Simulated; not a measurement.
The starting structures come from a database of crystals and need not be the phases stable at ambient conditions.

By PBEsol, the system below comes out a metal.

Input:

```
CELL_PARAMETERS angstrom
      2.48365     0.00000     0.00000
     -1.24182     2.15090     0.00000
      0.00000     0.00000     4.02620
ATOMIC_POSITIONS crystal
  Mn 0.66667 0.33333 0.75000
  Mn 0.33333 0.66667 0.25000
```

Space group of this cell: P6_3/mmc, hcp (Mg type). The cell is taken as given; by PBEsol its mean pressure is -11.7 GPa.

All values below come from PBEsol (plane waves, PAW).

The current runs along the normal of the first two printed vectors; no spin-orbit coupling. The runs are non-magnetic (no spin polarisation); magnetic states of Mn, which could change the conductance, were not tried. Scaled by the factor s: both lengths across the current (ions clamped). The meshes follow the cell: 30×30×14 and 48×48 across at s = 0.98, 30×30×14 and 42×42 across at s = 1.00, 30×30×14 and 42×42 across at s = 1.02.

| s | mean pressure (GPa) | ballistic conductance per area (both spins) (× 10¹⁵ S/m²) |
|---|---|---|
| 0.98 | -0.1 | 2.10 |
| 1.00 | -11.7 | 2.00 |
| 1.02 | -20.9 | ? |

### Question
Take the slope of the ballistic conductance per area (both spins) against ln s from the two given rows, extrapolate to s = 1.02, and say what the run there gives.

### Answer
Slope = (2.10 − 2.00) / ln 0.98 = -4.95 × 10¹⁵ S/m². The line gives 2.00 + (-4.95) × ln 1.02 = 1.90 × 10¹⁵ S/m². The run gives 1.90 × 10¹⁵ S/m², as the line does.
